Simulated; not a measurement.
Starting geometry of a relaxation of a model of amorphous In9Ga9Zn9O35H2, as a machine-learned potential (CHGNet) left it. It is a model cell: composition and starting density were chosen by hand, and all elements were melted together. Formal charges leave 4 electrons over.

```yaml
crystal:
  lattice:
    - [9.25172, 0.00000, 0.00000]
    - [0.00000, 9.25172, 0.00000]
    - [0.00000, 0.00000, 9.25172]
  atoms:
    - { symbol: In, position: [0.14474, 0.56175, 0.60759] }
    - { symbol: In, position: [0.26272, 0.22393, 0.47750] }
    - { symbol: In, position: [0.96291, 0.18964, 0.71115] }
    - { symbol: In, position: [0.19623, 0.07675, 0.12369] }
    - { symbol: In, position: [0.83313, 0.00006, 0.04684] }
    - { symbol: In, position: [0.60089, 0.05928, 0.64080] }
    - { symbol: In, position: [0.53764, 0.27982, 0.25751] }
    - { symbol: In, position: [0.88632, 0.01844, 0.37937] }
    - { symbol: In, position: [0.59993, 0.72367, 0.46375] }
    - { symbol: Ga, position: [0.86272, 0.32698, 0.17335] }
    - { symbol: Ga, position: [0.35052, 0.56545, 0.29635] }
    - { symbol: Ga, position: [0.15187, 0.44418, 0.07766] }
    - { symbol: Ga, position: [0.30618, 0.26945, 0.81637] }
    - { symbol: Ga, position: [0.69277, 0.59582, 0.15261] }
    - { symbol: Ga, position: [0.31603, 0.85401, 0.75966] }
    - { symbol: Ga, position: [0.88458, 0.48508, 0.83925] }
    - { symbol: Ga, position: [0.97370, 0.67431, 0.26649] }
    - { symbol: Ga, position: [0.47387, 0.51273, 0.70286] }
    - { symbol: Zn, position: [0.62240, 0.28844, 0.92059] }
    - { symbol: Zn, position: [0.66527, 0.77251, 0.82352] }
    - { symbol: Zn, position: [0.22820, 0.84034, 0.45994] }
    - { symbol: Zn, position: [0.48819, 0.00860, 0.97287] }
    - { symbol: Zn, position: [0.92013, 0.78911, 0.62575] }
    - { symbol: Zn, position: [0.77943, 0.38447, 0.53019] }
    - { symbol: Zn, position: [0.44062, 0.98975, 0.33904] }
    - { symbol: Zn, position: [0.42327, 0.61174, 0.99416] }
    - { symbol: Zn, position: [0.04677, 0.73105, 0.92855] }
    - { symbol: O, position: [0.47555, 0.15932, 0.80791] }
    - { symbol: O, position: [0.79043, 0.31195, 0.79853] }
    - { symbol: O, position: [0.70525, 0.19611, 0.09429] }
    - { symbol: O, position: [0.45643, 0.69987, 0.79081] }
    - { symbol: O, position: [0.62522, 0.52771, 0.58054] }
    - { symbol: O, position: [0.40315, 0.91768, 0.59202] }
    - { symbol: O, position: [0.47175, 0.78935, 0.28790] }
    - { symbol: O, position: [0.31159, 0.40188, 0.64887] }
    - { symbol: O, position: [0.49078, 0.16460, 0.45733] }
    - { symbol: O, position: [0.67654, 0.97647, 0.87526] }
    - { symbol: O, position: [0.96754, 0.42821, 0.62842] }
    - { symbol: O, position: [0.59278, 0.74854, 0.05516] }
    - { symbol: O, position: [0.30098, 0.36302, 0.30201] }
    - { symbol: O, position: [0.80036, 0.15411, 0.55388] }
    - { symbol: O, position: [0.28015, 0.93643, 0.93925] }
    - { symbol: O, position: [0.42630, 0.09989, 0.15278] }
    - { symbol: O, position: [0.46065, 0.42707, 0.88850] }
    - { symbol: O, position: [0.98145, 0.81033, 0.11409] }
    - { symbol: O, position: [0.85515, 0.68292, 0.80536] }
    - { symbol: O, position: [0.07774, 0.51561, 0.90125] }
    - { symbol: O, position: [0.98371, 0.02067, 0.87111] }
    - { symbol: O, position: [0.52015, 0.50358, 0.19731] }
    - { symbol: O, position: [0.77559, 0.67741, 0.31290] }
    - { symbol: O, position: [0.21332, 0.02348, 0.35523] }
    - { symbol: O, position: [0.74279, 0.35719, 0.32933] }
    - { symbol: O, position: [0.32330, 0.63911, 0.48031] }
    - { symbol: O, position: [0.18449, 0.15662, 0.68331] }
    - { symbol: O, position: [0.01324, 0.47439, 0.22325] }
    - { symbol: O, position: [0.20673, 0.26839, 0.99304] }
    - { symbol: O, position: [0.25479, 0.61527, 0.12316] }
    - { symbol: O, position: [0.03804, 0.72578, 0.45407] }
    - { symbol: O, position: [0.13526, 0.76548, 0.72579] }
    - { symbol: O, position: [0.79109, 0.47357, 0.03239] }
    - { symbol: O, position: [0.97652, 0.15159, 0.17268] }
    - { symbol: O, position: [0.71862, 0.85648, 0.60131] }
    - { symbol: H, position: [0.08840, 0.00617, 0.89061] }
    - { symbol: H, position: [0.53707, 0.78332, 0.15409] }
```

Level of theory: PBE, scalar-relativistic without spin-orbit coupling (plane waves to 420 eV, PAW). Sampling: the zone centre alone; Fermi-Dirac width 0.02 eV; no spin polarisation. The cell may change its shape at fixed volume.

Bonds are counted up to In-In 3.12 Å, In-Ga 2.90 Å, In-Zn 2.90 Å, In-O 2.88 Å, In-H 2.08 Å, Ga-Ga 2.68 Å, Ga-Zn 2.68 Å, Ga-O 2.26 Å, Ga-H 1.84 Å, Zn-Zn 2.68 Å, Zn-O 2.44 Å, Zn-H 1.84 Å, O-O 1.58 Å, O-H 1.16 Å, H-H 0.90 Å. Two cations that share two anions don't count as bonded, nor two that share one unless they lie closer than In-In 3.04 Å, In-Ga 2.82 Å, In-Zn 2.82 Å, Ga-Ga 2.61 Å, Ga-Zn 2.61 Å, Zn-Zn 2.61 Å.

Task: What does the relaxation do?

Result: The energy falls by 34 meV/atom in 47 steps, and the largest force component goes from 0.52 to 0.028 eV/Å. Self-consistency was reached. Stress components of up to 4.9 GPa stay. Mean coordination at one set of cut-offs (metal atoms count anions alone where O, N, F or Cl are present): In 5.11 to 5.44, Ga 4.33 to 4.33, Zn 4.22 to 4.33, O 3.57 to 3.69, H 1.00 to 1.00.

Task: Which 12 atoms move most, and how (Å, apart from the cell's own change and a common shift)?

Result: 
```csv
atom,dx,dy,dz
O41,0.68,-1.10,0.34
Zn26,-0.44,0.98,-0.03
In4,0.25,0.78,0.55
O52,0.49,-0.65,0.23
O51,-0.62,0.27,0.21
O33,-0.51,0.27,-0.34
Zn27,-0.36,0.26,-0.43
In2,0.24,-0.32,0.44
Zn25,0.44,-0.06,0.37
O62,-0.53,-0.09,-0.21
Zn23,-0.39,0.18,-0.37
O45,-0.36,-0.32,-0.27
```
